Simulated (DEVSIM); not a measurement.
Device: TiN/SiON/p-GaSb capacitor, at 300 K.

```csv
layer (left to right),material,thickness (nm),Na (cm⁻³)
1,SiON,6.00,-
2,GaSb,6500,8.4e15
```

Metal gate on the left, work function 4.7 eV. Fixed charge at the semiconductor interface 0 cm⁻² (in units of +e); no interface traps.

This is a model device: material constants are rounded textbook-type values typed into the input, and sizes, dopings and lifetimes were drawn at random. Values at 300 K; Nc and Nv go as T^1.5, mobilities as T to minus their exponent, the gap by Varshni's rule with the affinity fixed.

| parameter | SiON | GaSb |
|---|---|---|
| gap (eV) | 7 | 0.726 |
| affinity (eV) | 1.4 | 4.06 |
| permittivity | 5.5 | 15.7 |
| Nc (cm⁻³) | - | 2.1e17 |
| Nv (cm⁻³) | - | 1.8e19 |
| Varshni α (eV/K) | - | 0.00042 |
| Varshni β (K) | - | 140 |

DEVSIM, 1D Poisson equation in equilibrium, Boltzmann statistics, complete ionisation; no quantum confinement or tunnelling. Metal contacts follow the ideal Schottky-Mott rule: no Fermi-level pinning, no interface dipoles.

Base results: capacitance of the dielectric stack (μF/cm²) 0.812; flat-band voltage (V) 0.11; threshold voltage (band bending 2φF) (V) 0.61; minimum of the low-frequency capacitance (μF/cm²) 0.0517.

What follows from this one change: gate work function 4.7 → 4.85 eV?

capacitance of the dielectric stack little changed (0.812 μF/cm²); flat-band voltage 0.11 → 0.26 V; threshold voltage (band bending 2φF) 0.61 → 0.76 V; minimum of the low-frequency capacitance little changed (0.0517 μF/cm²).

What follows from this one change: temperature 300 → 450 K?

capacitance of the dielectric stack little changed (0.812 μF/cm²); flat-band voltage 0.11 → 0.29 V; threshold voltage (band bending 2φF) 0.61 → 0.53 V; minimum of the low-frequency capacitance 0.0517 → 0.0970 μF/cm².

What follows from this one change: interface trap density 0 → 1e+10 cm^-2 eV^-1?

capacitance of the dielectric stack little changed (0.812 μF/cm²); flat-band voltage little changed (0.11 V); threshold voltage (band bending 2φF) little changed (0.61 V); minimum of the low-frequency capacitance 0.0517 → 0.0531 μF/cm².

What follows from this one change: SiON thickness 0.006 → 0.0072 μm?

capacitance of the dielectric stack 0.812 → 0.676 μF/cm²; flat-band voltage little changed (0.11 V); threshold voltage (band bending 2φF) 0.61 → 0.62 V; minimum of the low-frequency capacitance little changed (0.0514 μF/cm²).
